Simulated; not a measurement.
**Response to strain in LaNiO3**

Consider LaNiO3 in the cubic perovskite structure (space group Pm-3m, No. 221; a = 3.781 Å; non-magnetic; a cell from a computed database, its experimental status unchecked). Axes: x, y, z lie along the cube axes.

Strains are applied to the cell and any free atomic positions relax; under biaxial strain the out-of-plane vector relaxes too.

Computed with DFT with PBEsol, PAW potentials and a 420 eV plane-wave cutoff, without spin-orbit coupling.

Notes on the quantities. pressure: mean of the normal stresses, compression positive; energy relative to the base: free energy F.

```json
[
 {"variant": "base", "pressure": "0.0 GPa", "volume per atom": "10.81 Å³", "energy relative to the base": "0 meV/atom", "space group": "Pm-3m (No. 221)"},
 {"variant": "biaxial strain −1.47 %, plane normal [001], relaxed out of plane", "pressure": "?", "volume per atom": "?", "energy relative to the base": "?", "space group": "P4/mmm (No. 123)"},
 {"variant": "isotropic strain +2.64 %", "pressure": "-13.6 GPa", "volume per atom": "11.69 Å³", "energy relative to the base": "+40 meV/atom", "space group": "Pm-3m (No. 221)"},
 {"variant": "isotropic strain +3.68 %", "pressure": "-17.6 GPa", "volume per atom": "12.05 Å³", "energy relative to the base": "+75 meV/atom", "space group": "Pm-3m (No. 221)"},
 {"variant": "tensor shear ε_xz = −2.39 %", "pressure": "0.3 GPa", "volume per atom": "10.80 Å³", "energy relative to the base": "+7.2 meV/atom", "space group": "Cmmm (No. 65)"}
]
```

**Question.** What belongs in the blanks?

**Answer.** 
- biaxial strain −1.47 %, plane normal [001], relaxed out of plane, pressure: 4.4 GPa
- biaxial strain −1.47 %, plane normal [001], relaxed out of plane, volume per atom: 10.60 Å³
- biaxial strain −1.47 %, plane normal [001], relaxed out of plane, energy relative to the base: +6.3 meV/atom

Without a gap, meshes like the base's 12×12×12 leave anisotropic stresses uncertain by several tenths of a GPa, and small strain energies with them. Whether these cells are dynamically stable was not tested. Starting moments died away, wholly or in part, for the base; another magnetic solution may exist. No Hubbard U is applied and the magnetic state is the run's own (LaNiO3 not spin-polarised; LaNiO3 non-magnetic); small cells can't hold the antiferromagnetic order that many such compounds have, so gaps and moments can be off. The final runs are not spin-polarised. An odd electron count without spin: LaNiO3. Many cubic perovskites are stable only at high temperature; tilts and polar distortions were not tested.
